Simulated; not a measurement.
```xyz
120
Lattice="5.3589 0.0003 -0.1054 5.3611 10.1268 0.1903 -5.0345 -3.3712 28.0572" Properties=species:S:1:pos:R:3 pbc="T T T"
Si     3.5058     5.0628     0.6387
Si     3.5859    -0.0238     0.5043
Si     5.1085     2.5133     0.8170
Si     7.2919     7.5760     0.8995
C      3.5217     3.2433     0.6214
C      8.8682     8.2963     0.7237
C      0.0063     0.7142     0.6506
C      7.0610     5.7682     0.5310
Si     6.1953     5.0897     2.1262
Si     0.9377     0.0137     2.0920
Si     2.6737     2.5503     2.0882
Si     4.4312     7.5969     2.2357
C      6.2570     3.2031     2.0789
C      6.2123     8.2506     2.2321
C      2.6896     0.6577     2.0343
C      4.4166     5.7065     2.1913
Si     3.5801     5.0230     3.7367
Si     3.6104    -0.0362     3.5715
Si     5.3648     2.5017     3.6523
Si     7.1763     7.5660     3.7674
C      3.5752     3.1249     3.6960
C      8.9619     8.1948     3.7546
C      0.0406     0.5971     3.6652
C      7.1490     5.6637     3.6647
Si     6.2915     4.9914     5.2192
Si     0.9492    -0.0737     5.1842
Si     2.7300     2.4537     5.2346
Si     4.5111     7.5185     5.3615
C      0.9430     3.0921     5.2866
C      6.2988     8.1543     5.3355
C      2.7368     0.5498     5.1609
C      4.5059     5.6135     5.2856
Si     3.6461     4.9398     6.8266
Si     3.6570    -0.1231     6.6807
Si     5.4386     2.4068     6.7278
Si     7.2237     7.4712     6.8465
C      3.6522     3.0405     6.7897
C      3.6513     8.1054     6.9512
C      0.0844     0.5040     6.7620
C      7.2203     5.5691     6.7586
Si     6.3619     4.8951     8.3037
Si     1.0009    -0.1678     8.2786
Si     2.7930     2.3634     8.3343
Si     4.5709     7.4296     8.4630
C      1.0066     2.9959     8.3771
C      6.3581     8.0607     8.4293
C      2.7901     0.4593     8.2688
C      4.5766     5.5258     8.3721
Si     3.7007     4.8545     9.8963
Si     3.7246    -0.2126     9.7716
Si     5.5166     2.3064     9.8255
Si     7.2717     7.3741     9.9435
C      3.7273     2.9534     9.8903
C      3.7028     8.0122    10.0655
C      0.1492     0.4081     9.8485
C      7.2766     5.4734     9.8329
Si     6.4485     4.7867    11.4131
Si     1.0373    -0.2462    11.4196
Si     2.8669     2.2729    11.4350
Si     4.6341     7.3341    11.5894
C      1.0836     2.9001    11.4783
C      6.3856     7.9874    11.5246
C      2.8251     0.3790    11.3828
C      4.6792     5.4420    11.4615
Si     3.6027     4.7073    12.7428
Si     3.9459    -0.3595    12.6553
Si     0.2506     2.1750    13.0246
Si     7.3268     7.2336    12.9332
C      3.8299     2.9031    13.0311
C     -1.6157    -2.1785    12.9762
C      0.1641     0.3745    12.8909
C      2.0279     5.4324    12.9282
Si     0.8876     5.2807    18.3504
Si     0.8424     0.3793    18.1309
Si     2.8488     2.4978    14.5714
Si     3.3835     7.5479    14.9765
Si     3.5584     4.8805    16.5558
Si    -1.8522     0.0151    16.4294
Si     0.8601     2.7879    20.1374
Si     6.1945     7.8306    20.0210
O      1.0411     4.3343    19.6660
O      0.7686    -0.7696    19.2762
O      4.8977     4.7906    17.4739
O     -0.5367     0.4599    17.2664
O      3.3207     3.4493    15.8152
O      3.7932     8.6158    16.1263
O      2.2265     5.2060    17.4268
O      2.1540     0.1027    17.2114
O      1.2281     2.5876    14.3345
O      7.0968     7.5883    14.5807
O      1.0128     1.8291    18.8370
O      6.1125     6.8234    18.7448
O      4.7517     2.5808    20.7161
O      4.8955     7.6105    20.9618
O      3.8641     6.0533    15.4502
O      3.2799     0.9374    14.9754
Si     1.1185     4.7021    25.3876
Si     0.8738    -0.4030    25.2504
Si     3.5564     2.2730    21.7829
Si     3.5649     7.3332    21.8417
Si     3.7388     4.7759    23.6086
Si    -1.8191    -0.3335    23.5765
Si     0.9316     2.1036    27.0777
Si     0.2140    -3.0352    26.7860
O      1.2603     3.1434    25.8567
O      0.8225    -1.9593    25.7269
O      5.1776     4.9885    24.3453
O     -0.5602    -0.0452    24.5709
O      3.6998     3.2370    23.0847
O     -1.7590    -1.8422    22.9732
O      2.4897     5.0770    24.6059
O      2.1081    -0.1508    24.2276
O      2.0673     2.4801    21.1726
O      2.2159     7.6018    20.9658
O      1.1243     0.5371    26.5767
O      0.9450     5.6446    26.7287
O     -0.6603     2.2768    27.4055
O     -1.4597    -3.0426    26.8709
O      3.6082     5.7812    22.3334
O     -1.7000     0.7173    22.3433
```

The first 72 atoms are the substrate (SiC-4H), the rest the film (SiO2-cr).

Calculation: PBE (plane waves to 420 eV, PAW). Scalar-relativistic, without spin–orbit coupling; PBE gaps are too small against experiment. Its k-point mesh 5×3×1, Fermi–Dirac width 0.05 eV.

Question: Describe the bonding at the interfaces and say whether the stack carries a magnetic moment.

Answer: A periodic stack without vacuum, alpha cristobalite (0 0 1) on 4H silicon carbide (1 1 0) (film strained to the substrate, faces as cut): substrate slab Si36C36, film Si16O32, surface cells [[0, -1], [1, -1]] and [[0, -1], [2, -1]], film strained by -0.4 and +5.4 %, faces CSi/CSi and O/O as cut (like faces can put a slab off its formula).
* **interface area**: 54.3 Å²
* **period**: 28.04 Å
* **gaps between the outermost planes at the two interfaces**: 1.26 and 1.23 Å
* **O–Si contacts across the interfaces within 1.22 times the sum of covalent radii**: 4, mean 1.69 Å
* **C–Si contacts across the interfaces within 1.22 times the sum of covalent radii**: 4, mean 1.88 Å
* **Si–Si contacts across the interfaces within 1.22 times the sum of covalent radii**: 2, mean 2.44 Å
* **spin-polarised check at this geometry**: falls back to no moment
